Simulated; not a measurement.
Amorphous Si₄₀O₂₀

Preparation: random packing, a CHGNet melt and quench, and a DFT relaxation. O atoms were pushed apart under 1.9 Å during the dynamics, to hinder bonds among them. The hot cell started wider than the set density and was brought back towards it in steps. It is the lowest in DFT energy of 2 quenches. It is a model cell: composition and starting density were chosen by hand, and all elements were melted together. No dispersion term was used.

Methods: PBE, scalar-relativistic without spin-orbit coupling; r2SCAN, scalar-relativistic without spin-orbit coupling. Geometry, pressure, stress and energy are those of the PBE run. Its sampling: a 2×2×2 Γ-centred mesh; Fermi-Dirac width 0.02 eV; no spin polarisation. Other functionals are single points at the zone centre (r2SCAN at 500 eV), free to take moments where seeds were set. The usual formal charges leave 120 electrons over, so the level spacing at the Fermi energy parts defect or band states and needn't be the band gap. The spacing is well above the smearing width but changes with the k-mesh, so it is a value of this cell and mesh.

The number of atoms in the cell is 60. The density (volume relaxed, without dispersion) comes out as 2.27 g/cm³ and the volume per atom comes out as 17.62 Å^3. The pressure on a 2×2×2 Γ-centred mesh comes out as 0.03 GPa and the largest force and stress component on that mesh (the relaxation ran on the zone centre alone) is 0.46 eV/Å and 1.9 GPa. The energy relative to alpha cristobalite + silicon (lowest mix at this level among the phases computed, not always the ambient ones) is 0.441 eV/atom. The level spacing at the Fermi energy on a 2×2×2 Γ-centred mesh (PBE) is 0.31 eV and the level spacing at the Fermi energy at the zone centre (PBE) is 0.54 eV. The level spacing at the Fermi energy at the zone centre (r2SCAN) is 0.63 eV.

Cut-offs for bonds: Si-Si 2.60 Å, Si-O 2.08 Å, O-O 1.58 Å. Two cations that share two anions don't count as bonded, nor two that share one unless they lie closer than Si-Si 2.38 Å.

The mean coordination of Si by anions is 1.02 (20 with 0, 7 with 1, 7 with 2, 4 with 3, 2 with 4; 106 close contacts or bonds to cations besides, each Si-Si pair counted from both ends) and the mean coordination of O is 2.05 (19 with 2, 1 with 3). The mean Si-Si bond is 2.383 Å (spread 0.070 Å, 53 counted). The mean Si-O bond is 1.673 Å (spread 0.059 Å, 41 counted).

Its density started from a set value of 2.20 g/cm³. The simulated quench (nominally 150 K/ps over its main leg) is rapid and tends to freeze in more defects than a deposited or slowly cooled glass has. One small periodic cell is one sample of the glass; other quenches scatter about these values. The volume was free in the relaxation, at fixed shape. Stress components on the final sampling reach 1.9 GPa. On a 2×2×2 Γ-centred mesh force components of up to 0.46 eV/Å stay, since the relaxation ran on the zone centre alone.
